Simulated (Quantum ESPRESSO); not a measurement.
How far to go with shifted k-point meshes: KF (I4mm, 2 atoms in the cell)

```
CELL_PARAMETERS angstrom
      0.00000     2.68838     2.68838
      2.68838     0.00000     2.68838
      2.68838     2.68838     0.00000
ATOMIC_POSITIONS crystal
  K  0.00930 0.00930 0.99070
  F  0.50000 0.50000 0.50000
```

Level of theory: PBE, GBRV 1.5 ultrasoft (PBE) pseudopotentials (plane waves; Quantum ESPRESSO).

Base settings: ecutwfc = 40 Ry; ecutrho = 200 Ry; occupations = smearing; smearing = fd; degauss = 0.0036749 Ry; potentials = {K: k_pbe_v1.4.uspp.F.UPF, F: f_pbe_v1.4.uspp.F.UPF}; K_POINTS = automatic 8 8 8 0 0 0; conv_thr = 1e-09 Ry; mixing_beta = 0.7.

Shifted meshes do not hold Γ, so a gap read on them misses any band edge there.

Only quantities that move along the ladder and can be compared are tabulated.

The count of work is k-points × plane waves × bands × iterations; it is no time. Core times come from one kind of shared machine, to one figure; runs under 30 s give none.

The starting cell has typed, rounded lattice constants, without a prior relaxation at this level. Its lattice was rescaled by up to half a per cent. One atom was moved a little off its site on purpose.

Steps (K_POINTS): automatic 2 2 2 1 1 1; automatic 3 3 3 1 1 1; automatic 4 4 4 1 1 1; automatic 5 5 5 1 1 1; automatic 6 6 6 1 1 1; automatic 7 7 7 1 1 1; automatic 8 8 8 1 1 1; automatic 9 9 9 1 1 1; automatic 10 10 10 1 1 1; automatic 11 11 11 1 1 1; automatic 12 12 12 1 1 1; automatic 14 14 14 1 1 1; automatic 15 15 15 1 1 1; automatic 19 19 19 1 1 1; automatic 21 21 21 1 1 1.

Problem. What is the coarsest K_POINTS that holds the pressure within 0.1 GPa of the last step, with all finer ones?

Solution. automatic 3 3 3 1 1 1, at 0.0041 of the last step's count of work; the step before is off by 0.17 GPa.

Problem. What is the coarsest K_POINTS that holds the free energy within 1 meV/atom of the last step, with all finer ones?

Solution. automatic 3 3 3 1 1 1, at 0.0041 of the last step's count of work; the step before is off by 4.3 meV/atom.

```tsv
K_POINTS	free energy less the last step's (meV/atom)	pressure (GPa)	gap on the mesh (eV)	count of work / last	core time / last (rough)
automatic 2 2 2 1 1 1	-4.26	-0.61	7.748	0.0013	–
automatic 3 3 3 1 1 1	0.14	-0.45	6.895	0.0041	–
automatic 4 4 4 1 1 1	0.04	-0.45	6.554	0.0090	–
automatic 5 5 5 1 1 1	-0.03	-0.43	6.388	0.016	–
automatic 6 6 6 1 1 1	-0.02	-0.44	6.296	0.026	0.04
automatic 7 7 7 1 1 1	-0.02	-0.44	6.239	0.041	0.04
automatic 8 8 8 1 1 1	-0.02	-0.44	6.202	0.059	0.06
automatic 9 9 9 1 1 1	0.03	-0.44	6.176	0.084	0.1
automatic 10 10 10 1 1 1	0.00	-0.44	6.158	0.11	0.1
automatic 11 11 11 1 1 1	0.01	-0.44	6.144	0.15	0.1
automatic 12 12 12 1 1 1	0.02	-0.44	6.134	0.19	0.2
automatic 14 14 14 1 1 1	-0.01	-0.44	6.119	0.30	0.3
automatic 15 15 15 1 1 1	-0.01	-0.44	6.114	0.37	0.4
automatic 19 19 19 1 1 1	0.00	-0.44	6.101	0.74	0.6
automatic 21 21 21 1 1 1	0.00	-0.44	6.097	1.0	1
```
